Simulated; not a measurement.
**In2O3, element substitutions**

Base system: In2O3 in the corundum structure (space group R-3c, No. 167; a = 5.513 Å, c = 14.535 Å (hexagonal axes)).

Each row replaces one element on all its sites; cell and atoms are relaxed.

The values are results of DFT with PBEsol, PAW potentials and a 420 eV plane-wave cutoff, no spin-orbit coupling, not measurements.

```csv
variant,c/a ratio,band gap,shortest interatomic distance
base,2.637,1.11 eV,2.131 Å
In → Cd,2.600,zero,2.183 Å
In → B,4.480,4.73 eV,1.371 Å
In → Hg,2.575,zero,2.218 Å
```

The Cd and Hg variants were run spin-polarised and ended ferromagnetic, with about 4.0 and 3.3 µB per ten-atom cell; their zero gaps are for these states, and other magnetic orders were not compared. The base and the B variant were run without spin polarisation. Swap products start from the parent's structure and symmetry; they can be hypothetical, and stability was not tested. B2O3 left the corundum structure type on relaxing: it kept the space group, but each B ended with only three O neighbours, where In has six.
